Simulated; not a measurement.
## Pb: response to strain

Start from Pb in the fcc (Cu type) structure (space group Fm-3m, No. 225; relaxed with 0.1 eV smearing).

```xyz
1
Lattice="0.0000 2.4671 2.4671 2.4671 0.0000 2.4671 2.4671 2.4671 0.0000" Properties=species:S:1:pos:R:3 pbc="T T T"
Pb     0.0000     0.0000     0.0000
```

Cartesian axes are those of the cell as printed.

Strains are applied to the cell and any free atomic positions relax; under biaxial strain the out-of-plane vector relaxes too.

Level of theory: plane-wave PAW DFT at the PBEsol level (unnamed code 420 eV), no spin-orbit coupling.

Notes on the quantities. energy relative to the base: free energy F.

| biaxial strain, plane normal [001], relaxed out of plane (%) | energy relative to the base (meV/atom) |
|---|---|
| -3 | 6.3 |
| -2.5 | 4.3 |
| -2 | ? |
| -1.5 | 1.5 |
| -1 | 0.7 |
| -0.5 | 0.2 |
| 0 | 0.0 |

Task: Fit ΔE = Aε² + Bε³ (ε in %) to the rows shown and predict the withheld row.

Result: Least squares on the printed values gives A = 0.647 and B = -0.017 meV/atom (largest residual 0.0 meV/atom); this predicts 2.7 meV/atom, and the run gives 2.7 meV/atom, in agreement.

Whether these cells are dynamically stable was not tested.
